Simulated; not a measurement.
**Convergence study of the plane-wave cutoff for Tl (P-3m1, 2 atoms in the cell)**

```
CELL_PARAMETERS angstrom
      1.72481    -2.98746     0.00000
      1.72481     2.98746     0.00000
      0.00000     0.00000     5.50344
ATOMIC_POSITIONS crystal
  Tl 0.33333 0.66667 0.25909
  Tl 0.66667 0.33333 0.75000
```

Method: PBE (plane waves, PAW).

Base settings: basis.ecutwfc = 30.9 Ry; kpoints.mp_grid.grid = 11 11 6; hamiltonian.xc = pbe; hamiltonian.pseudopotentials = {kind: paw} (the program's default PAW files); scf.occupations.method = gaussian; scf.occupations.width = 0.0073 Ry.

The second cell is the first with its lattice scaled by 0.98.

The mesh stays at the base's, so the ladder's end is converged at best in this setting alone.

The first pressure column holds the program's estimate of the finite-basis (Pulay) stress, which hides part of the cutoff error; the other is without it.

Only quantities that move along the ladder and can be compared are tabulated.

The count of work is k-points × plane waves × bands × iterations; it is no time. 

The starting cell has typed, rounded lattice constants, without a prior relaxation at this level. Its lattice was rescaled by up to half a per cent. One atom was moved a little off its site on purpose. In the base run, with a pressure of about 4 GPa the cell is away from its equilibrium volume at this level.

Steps (basis.ecutwfc): 10.7 Ry; 12.5 Ry; 14 Ry; 15.4 Ry; 16.9 Ry; 18.4 Ry; 21.7 Ry; 24.6 Ry; 27.9 Ry; 30.9 Ry; 33.8 Ry; 37.1 Ry; 41.5 Ry; 46.3 Ry; 54 Ry; 61.7 Ry; 74.2 Ry.

**Question.** What is the coarsest basis.ecutwfc that holds the forces within 0.02 eV/Å of the last step, with all finer ones?

**Answer.** 16.9 Ry, at 0.11 of the last step's count of work; the step before is off by 0.068 eV/Å.

**Question.** What is the coarsest basis.ecutwfc that holds the pressure within 1 GPa of the last step, with all finer ones?

**Answer.** 15.4 Ry, at 0.11 of the last step's count of work; the step before is off by 1.5 GPa.

**Question.** What is the coarsest basis.ecutwfc that holds the energy of the compressed cell less the first within 0.5 meV/atom of the last step, with all finer ones?

**Answer.** 24.6 Ry, at 0.19 of the last step's count of work; the step before is off by 1.6 meV/atom.

```csv
basis.ecutwfc,free energy less the last step's (meV/atom),energy of the compressed cell less the first (meV/atom),pressure (GPa),pressure without the Pulay estimate (GPa),largest difference of a force vector from the last step's (eV/Å),count of work / last
10.7 Ry,27219.35,-0.64,-3.68,-440.96,0.205,0.075
12.5 Ry,12846.47,60.11,8.71,-255.98,0.007,0.081
14 Ry,6539.60,54.32,5.08,-154.87,0.114,0.088
15.4 Ry,3349.37,58.89,3.17,-92.19,0.068,0.11
16.9 Ry,1565.36,49.06,2.89,-49.66,0.017,0.11
18.4 Ry,686.05,47.42,3.13,-24.18,0.012,0.15
21.7 Ry,77.51,54.09,3.72,-1.11,0.002,0.15
24.6 Ry,7.23,52.70,3.59,3.10,0.001,0.19
27.9 Ry,2.49,52.53,3.58,3.56,0.000,0.23
30.9 Ry,1.55,52.43,3.57,3.53,0.000,0.27
33.8 Ry,0.58,52.44,3.57,3.55,0.000,0.30
37.1 Ry,0.23,52.45,3.57,3.57,0.000,0.35
41.5 Ry,0.20,52.45,3.57,3.57,0.000,0.43
46.3 Ry,0.13,52.45,3.57,3.57,0.000,0.49
54 Ry,0.10,52.45,3.57,3.57,0.000,0.63
61.7 Ry,0.04,52.45,3.57,3.57,0.000,0.76
74.2 Ry,0.00,52.45,3.57,3.57,0.000,1.0
```

The energy difference between the two cells stays within 1 meV/atom of the last step's from 24.6 Ry on, the total only from 33.8 Ry on: much of the error is common to both cells and cancels.

At the lowest cutoff the pressure without the Pulay estimate lies 445 GPa under the last step's, the usual sign of Pulay stress in an incomplete plane-wave basis.

Keys are those of the program.
